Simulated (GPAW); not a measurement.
Input and output of a self-consistent single point for PmTa₃ (Fm-3m, 4 atoms in the cell) (GPAW).

Computed with LDA (Perdew-Wang 92), GPAW PAW datasets LDA (gpaw-data 1.0.1) (plane waves; GPAW 25.7.0).

The change in words: lattice scaled by 0.98. Reference geometry:
```xyz
4
Lattice="0.0000 3.5085 3.5085 3.5085 0.0000 3.5085 3.5085 3.5085 0.0000" Properties=species:S:1:pos:R:3 pbc="T T T"
Pm     0.0000     0.0000     0.0000
Ta     1.7543     1.7543     1.7543
Ta     5.2628     5.2628     5.2628
Ta     3.5085     3.5085     3.5085
```
Moments meant for the start (each program seeds them in its own way; μB, in the order of the atoms Pm Ta Ta Ta): 4.0 0.0 0.0 0.0.

Reference input (self-consistent single point, DFT LDA (Perdew-Wang 92), plane waves, GPAW PAW datasets LDA (gpaw-data 1.0.1)): spinpol = true; mode = pw; ecut = 800 eV; xc = LDA; kpts = 7 7 7; mesh shift (steps) = 0 0 0; occupations.name = methfessel-paxton; occupations.width = 0.05 eV; occupations.order = 0; nbands = -10; convergence.density = 1e-05 e/electron; symmetry.symmorphic = false. This run's input differs from it in these lines:

```diff
@@ -5,5 +5,5 @@
 atoms = Atoms(['Pm', 'Ta', 'Ta', 'Ta'],
-              cell=[[0.000000, 3.508531, 3.508531],
-                    [3.508531, 0.000000, 3.508531],
-                    [3.508531, 3.508531, 0.000000]],
+              cell=[[0.000000, 3.438360, 3.438360],
+                    [3.438360, 0.000000, 3.438360],
+                    [3.438360, 3.438360, 0.000000]],
               scaled_positions=[[0.000000, 0.000000, 0.000000],
```

Output, abridged:

```
     iter     time        total  log10-change:  magmom
                         energy   eigst   dens
iter:   1 --:--:--   -55.759504                   +4.0047
iter:   2 --:--:--   -40.725080   -0.37  -1.09    +1.5010
iter:   3 --:--:--   -48.428664   +0.61  -1.16    +0.5329
iter:   4 --:--:--   -53.115459   -0.20  -0.90    +0.7391
iter:   5 --:--:--   -52.730829   -1.14  -1.11    +0.5214
   [... 18 lines left out ...]
iter:  24 --:--:--   -36.163069   -3.36  -1.73    +0.0008
iter:  25 --:--:--   -36.145825   -2.75  -1.84    +0.0007
iter:  26 --:--:--   -36.074876   -2.99  -1.85    +0.0011
   [... lines left out ...]
iter: 100 --:--:--   -36.104465c  -5.92  -3.50    +0.0737

Did not converge!

Here are some tips:

1) Make sure the geometry and spin-state is physically sound.
2) Use less aggressive density mixing.
3) Solve the eigenvalue problem more accurately at each scf-step.
4) Use a smoother distribution function for the occupation numbers.
5) Try adding more empty states.
6) Use enough k-points.
7) Don't let your structure optimization algorithm take too large steps.
8) Solve the Poisson equation more accurately.
9) Better initial guess for the wave functions.

See details here:

    https://gpaw.readthedocs.io/documentation/convergence.html
Traceback (most recent call last):
   [... frames left out ...]
gpaw.KohnShamConvergenceError: Did not converge!  See text output for help.
```

The run ended unconverged after 100 iterations, so its last energy and moment are no results. On the way the total moment fell from the 4 μB set at the start to about 0.07 μB: the run left the local 4f moment expected of Pm, for a nearly non-magnetic state of plain LDA (no Hubbard U, no spin–orbit coupling). 

The starting cell comes from a database of computed structures (which also holds hypothetical and non-ambient phases and stackings), without a prior relaxation at this level. Its lattice was rescaled by a random factor within 2.5 % of one. For this run, on top of that: lattice scaled by 0.98.

Cost on one core of a shared machine: roughly 5 min.
